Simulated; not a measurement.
Abridged output:

```
Pseudopotential: Na, paw, valence charge 9
Pseudopotential: H, paw, valence charge 1
Pseudopotential: O, paw, valence charge 6
Crystal: 6 atoms, lattice volume = 62.454 Å³
Basis set: ecut = 420 eV, 1225 PW (Γ), exchange–correlation on 48×48×80 points (8 copies of the dense FFT grid, shifted against one another)
Bands: 22, of which v1, the nominal top of the filled ones, is band 16 counted from 1 (15 counted from 0)
Symmetry: 4 space group operations
k-points: 192 of 600
Functional: x = pbesol(κ = 0.804, μ = 0.12345679012345678), c = pbesol(β = 0.046)
SCF iter   1: F=—  HF=-4107.672995 eV  |F-HF|=—  |Δ(HF+E_count)|=         —  Δρ=9.96e-3  dr2=4.72e-2  ethr=1.77e-3  ⟨swp⟩=6.0  Hψ=19896  notcnv=0  defer=33
SCF iter   2: F=—  HF=-4107.662072 eV  |F-HF|=—  |Δ(HF+E_count)|=   1.09e-2  Δρ=5.50e-3  dr2=1.33e-2  ethr=1.47e-4  ⟨swp⟩=2.0  Hψ=8173  notcnv=0  defer=270
SCF 1 converged in 8 iterations: F = -4107.658449 eV  dr2 = 3.53e-11
SCF converged after 8 iterations
Free energy (F): -4107.658449 eV
Internal energy: -4107.658449 eV  (E = F + TS)
E sigma→0 (E₀):  -4107.658449 eV
Fermi energy:    3.586906 eV
--- Forces (eV/Å), atoms counted from 1 ---
  atom   1  Na    -0.00004910     0.00000000    -0.00004576
  atom   2  Na     0.00004910     0.00000000     0.00004576
  atom   3  H      0.00001114     0.00000000    -0.00148242
  atom   4  H     -0.00001114     0.00000000     0.00148242
  atom   5  O     -0.00022216     0.00000000    -0.00143579
  atom   6  O      0.00022216     0.00000000     0.00143579
--- Stress (GPa, compression-positive) ---
       -0.000263       0.000000      -0.001744
        0.000000       0.000201       0.000000
       -0.001744       0.000000      -0.007855
  P = ⅓ Tr σ = -0.0026 GPa (-0.026 kbar)
```

What was computed, and what are the main results?

NaOH, 6 atoms in the cell, with PBEsol, PAW, 420 eV (without spin-orbit coupling). The last SCF converged to F = -4107.658449 eV, or -684.6097 eV per atom, at a pressure of 0.00 GPa. The total energy compares only with runs of the same code, potentials and settings.

No phonon test of stability was made. The cell is NaOH (space group P2_1/m, No. 11; layered, stacked along the Cartesian z axis). No dispersion term is included in the PBEsol runs.
